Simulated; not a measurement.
# Ni2P (space group P-62m, No. 189; non-magnetic)

Ni$_{2}$P has the hexagonal space group P-62m (No. 189), Pearson symbol hP9. Lattice parameters: a = b = 5.805 Å, c = 3.318 Å, α = β = 90.00°, γ = 120.00°. Ni1 on 3g has 5 P at 2.320–2.429 Å and 2 Ni at 2.583 Å. Ni2 on 3f is coordinated by 4 P at 2.181–2.241 Å and 4 Ni at 2.583–2.608 Å. P1 on 2c has 3 Ni at 2.181 Å and 6 Ni at 2.429 Å. P2 on 1b is coordinated by 9 Ni at 2.241–2.320 Å. (Neighbours: up to the widest gap in distance over summed covalent radii, below 1.35, at either atom; cation-cation and far metal-metal contacts left out.)

Level of theory: PBEsol, PAW, cutoff 420 eV, no SOC. k-mesh 9×9×14 (Γ-centred); smearing 0.05 eV (Fermi–Dirac).

- Volume per atom: 10.76 Å³
- Density: 7.63 g/cm³
- Band gap: zero
- Total energy: -4117.225 eV/atom (σ→0; compares only within this code and set-up)

No phonon test of stability was made. Seeded moments were not kept for the base. The final runs are not spin-polarised. An odd electron count without spin: Ni2P.
